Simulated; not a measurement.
Antifluorite Na2O, treated with LDA (PAW).

Numerical settings: plane-wave cutoff 520 eV, 10×10×10 k mesh, Fermi–Dirac smearing 0.01 eV, scalar-relativistic PAW data made under PBE.

Computed at the level's own relaxed cell.

```
Na2O
1.0
    0.00000     2.70247     2.70247
    2.70247     0.00000     2.70247
    2.70247     2.70247     0.00000
Na O
2 1
Direct
  0.25000   0.25000   0.25000
  0.75000   0.75000   0.75000
  0.00000   0.00000   0.00000
```

Problem. List the 11 lowest band energies at Γ above −25 eV (eV, relative to the valence band maximum), grouping those that round alike.

Solution. At Γ: -21.67 (×3), -21.41 (×3), -14.40, -0.01 (×3), 2.19.
